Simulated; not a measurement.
A structure of Sn (hexagonal diamond (lonsdaleite) start, 16-atom cell) off equilibrium:

```
CELL_PARAMETERS angstrom
     -4.69265     0.00000    -7.73575
      4.69265     0.00000    -7.73575
      4.69265    -8.12791     0.00000
ATOMIC_POSITIONS crystal
  Sn 0.30145 0.63478 0.16667
  Sn 0.80145 0.13478 0.16667
  Sn 0.30145 0.63478 0.66667
  Sn 0.80145 0.13478 0.66667
  Sn 0.69855 0.36522 0.33333
  Sn 0.19855 0.86522 0.33333
  Sn 0.69855 0.36522 0.83333
  Sn 0.19855 0.86522 0.83333
  Sn 0.88478 0.55145 0.33333
  Sn 0.38478 0.05145 0.33333
  Sn 0.88478 0.55145 0.83333
  Sn 0.38478 0.05145 0.83333
  Sn 0.11522 0.44855 0.16667
  Sn 0.61522 0.94855 0.16667
  Sn 0.11522 0.44855 0.66667
  Sn 0.61522 0.94855 0.66667
```

Level of theory: PBE (plane waves to 420 eV, PAW). No spin–orbit coupling. Its k-point mesh 4×4×4, Fermi–Dirac width 0.01 eV.

### Question
What forces act on the atoms (eV/Å, in the order given), and what is the pressure?

### Answer
```json
[
 {"atom": "Sn1", "Fx": "0.000", "Fy": "0.008", "Fz": "-0.115"},
 {"atom": "Sn2", "Fx": "0.000", "Fy": "0.008", "Fz": "-0.115"},
 {"atom": "Sn3", "Fx": "0.000", "Fy": "0.008", "Fz": "-0.115"},
 {"atom": "Sn4", "Fx": "0.000", "Fy": "0.008", "Fz": "-0.115"},
 {"atom": "Sn5", "Fx": "0.000", "Fy": "-0.008", "Fz": "0.115"},
 {"atom": "Sn6", "Fx": "0.000", "Fy": "-0.008", "Fz": "0.115"},
 {"atom": "Sn7", "Fx": "0.000", "Fy": "-0.008", "Fz": "0.115"},
 {"atom": "Sn8", "Fx": "0.000", "Fy": "-0.008", "Fz": "0.115"},
 {"atom": "Sn9", "Fx": "0.000", "Fy": "-0.008", "Fz": "-0.115"},
 {"atom": "Sn10", "Fx": "0.000", "Fy": "-0.008", "Fz": "-0.115"},
 {"atom": "Sn11", "Fx": "0.000", "Fy": "-0.008", "Fz": "-0.115"},
 {"atom": "Sn12", "Fx": "0.000", "Fy": "-0.008", "Fz": "-0.115"},
 {"atom": "Sn13", "Fx": "0.000", "Fy": "0.008", "Fz": "0.115"},
 {"atom": "Sn14", "Fx": "0.000", "Fy": "0.008", "Fz": "0.115"},
 {"atom": "Sn15", "Fx": "0.000", "Fy": "0.008", "Fz": "0.115"},
 {"atom": "Sn16", "Fx": "0.000", "Fy": "0.008", "Fz": "0.115"}
]
```

Pressure: -0.11 GPa.

The small Fy comes from the k-point mesh, which doesn't keep the hexagonal symmetry in this cell. By the crystal's symmetry, only forces along the hexagonal axis (z) are allowed.
